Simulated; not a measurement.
Consider CuAu (space group P4/mmm, No. 123; a = 2.8694 Å, c = 3.6452 Å; relaxed with 0.1 eV smearing). Axes: x, y, z lie along a, b, c of the conventional cell.

(Cell as relaxed with PBE.)

Levels (PAW): PBE (420 eV, no spin-orbit coupling); r2SCAN (500 eV, without spin-orbit coupling).

Each level relaxes its own structure.

```tsv
base	PBE	r2SCAN
volume per atom	15.01 Å³	14.53 Å³
lattice parameter a	2.869 Å	2.853 Å
band gap	zero	zero
```

The change: uniaxial strain ε_xx = +5.77 %, all other strain components held at zero; the atoms relax in the strained cell.

```tsv
quantity	PBE	r2SCAN
energy relative to the base (free energy F)	+21 meV/atom	+22 meV/atom
shortest interatomic distance	2.772 Å	2.738 Å
stress (xx, yy, zz, yz, xz, xy; compression positive)	(-7.2, -6.0, -6.6, 0.0, 0.0, 0.0) GPa	(-7.9, -6.9, -7.4, 0.0, 0.0, 0.0) GPa
```

PBE's energy relative to the base lies 1.2 meV/atom below r2SCAN's; PBE's shortest interatomic distance lies 0.0335 Å above r2SCAN's (1.2 %). Neither level is exact; r2SCAN is the comparison here, not a measurement.

Whether these cells are dynamically stable was not tested. The final runs are not spin-polarised.
